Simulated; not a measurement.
**Response to strain in MgAl2O4**

Base system: MgAl2O4 in the spinel structure (space group Fd-3m, No. 227).

```
CELL_PARAMETERS angstrom
      0.00000     4.08433     4.08433
      4.08433     0.00000     4.08433
      4.08433     4.08433     0.00000
ATOMIC_POSITIONS crystal
  Mg 0.75000 0.75000 0.75000
  Mg 0.50000 0.50000 0.50000
  Al 0.62500 0.12500 0.12500
  Al 0.12500 0.12500 0.62500
  Al 0.12500 0.62500 0.12500
  Al 0.12500 0.12500 0.12500
  O  0.36146 0.36146 0.36146
  O  0.33437 0.88854 0.88854
  O  0.36146 0.36146 0.91563
  O  0.88854 0.33437 0.88854
  O  0.91563 0.36146 0.36146
  O  0.88854 0.88854 0.88854
  O  0.36146 0.91563 0.36146
  O  0.88854 0.88854 0.33437
```

Cartesian axes are those of the cell as printed.

Strains are applied to the cell and any free atomic positions relax; under biaxial strain the out-of-plane vector relaxes too.

Calculations: PBE (PAW; 420 eV plane waves; without spin-orbit coupling).

Notes on the quantities. pressure: mean of the normal stresses, compression positive.

| change | pressure | out-of-plane strain | band gap |
|---|---|---|---|
| base | 0.01 GPa | – | 5.12 eV |
| biaxial strain −4.94 %, plane normal [001], relaxed out of plane | 9.43 GPa | +5.40 % | 5.45 eV |
| biaxial strain −0.52 %, plane normal [110], relaxed out of plane | 1.35 GPa | +0.31 % | 5.16 eV |
| biaxial strain −4.36 %, plane normal [111], relaxed out of plane | 13.95 GPa | +2.18 % | 5.45 eV |
| isotropic strain −1.45 % | 8.68 GPa | – | 5.54 eV |

Stability against distortions was not tested.
